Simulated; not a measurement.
The reference is ZnS in the wurtzite structure (space group P6_3mc, No. 186).

```
ZnS
1.0
    3.80610     0.00000     0.00000
   -1.90305     3.29618     0.00000
    0.00000     0.00000     6.24474
Zn S
2 2
Direct
  0.66667   0.33333   0.99975
  0.33333   0.66667   0.49975
  0.66667   0.33333   0.62545
  0.33333   0.66667   0.12545
```

Cartesian axes are those of the cell as printed.

Levels (PAW): r2SCAN (500 eV, spin-orbit coupling left out); HSE06 (420 eV, no spin-orbit coupling).

Its gap is 2.78 eV with r2SCAN and 3.44 eV with HSE06.

Now apply this change: biaxial strain +2.28 %, plane normal [001] (Cartesian); in-plane vectors clamped, the third vector and the atoms free.

With r2SCAN the gap becomes 2.63 eV.

Q: If the HSE06 correction stayed the same, what would the HSE06 gap be, and what does the HSE06 run give?

A: A rigid correction of +0.66 eV gives 3.29 eV. The HSE06 run gives 3.28 eV, so the two effects add to within 0.03 eV.

The other levels were not relaxed again; they use the same geometry. HSE06 was sampled on its mesh, a few special points and the semilocal edge points, so its gap is an upper bound. No symmetry-breaking start was tried, so stability is untested.
